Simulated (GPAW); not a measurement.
**Refining one setting for Ta2Se (P4/nmm, 6 atoms in the cell)**

```xyz
6
Lattice="3.3826 0.0000 0.0000 0.0000 3.3826 0.0000 0.0000 0.0000 10.2373" Properties=species:S:1:pos:R:3 pbc="T T T"
Ta     1.6913     0.0000     7.8503
Ta     0.0000     1.6913     2.3870
Ta     0.0000     1.6913     9.4763
Ta     1.6913     0.0000     0.7610
Se     0.0000     1.6913     6.6319
Se     1.6913     0.0000     3.6055
```

Computed with LDA (Perdew-Wang 92), GPAW PAW datasets LDA (gpaw-data 1.0.1) (plane waves; GPAW).

The starting cell comes from a database of computed structures (which also holds hypothetical and non-ambient phases and stackings), without a prior relaxation at this level. Spin polarisation is off. In the base run (kpts = 5 5 2), with a pressure of about -7 GPa the cell is away from its equilibrium volume at this level. Without a gap this mesh is coarse (it stands for a supercell whose shortest vector is 17 Å).

Held fixed: mode = pw; ecut = 600 eV; xc = LDA; mesh shift (steps) = 0 0 0; occupations.name = fermi-dirac; occupations.width = 0.1 eV; nbands = -12; convergence.forces = 0.001 eV/Å; symmetry.symmorphic = false; symmetry.tolerance = 0.0005; maxiter = 150.

ΔF is the free energy per atom less that of the last row (15 15 5).

```csv
kpts,ΔF (meV/atom),pressure (GPa),largest force (eV/Å),k-points,plane waves
1 1 1,1621.7,-2.89,2.979,1,1973
2 2 1,314.7,-5.45,1.144,3,3945
3 3 1,60.7,-6.67,0.498,3,3945
4 4 2,17.3,-7.14,0.303,12,3945
5 5 2,-4.4,-7.47,0.396,12,3945
6 6 2,0.37,-7.34,0.330,20,3945
7 7 3,2.2,-7.31,0.294,20,3945
8 8 3,0.35,-7.38,0.296,30,3948
9 9 3,0.55,-7.39,0.317,30,3945
11 11 4,0.34,-7.37,0.293,63,3947
13 13 5,0.13,-7.39,0.296,84,3945
15 15 5,0.00,-7.39,0.298,108,3945
```

Energy within 10 meV/atom of the last row: from kpts = 5 5 2 on; the one before it is off by 17 meV/atom.
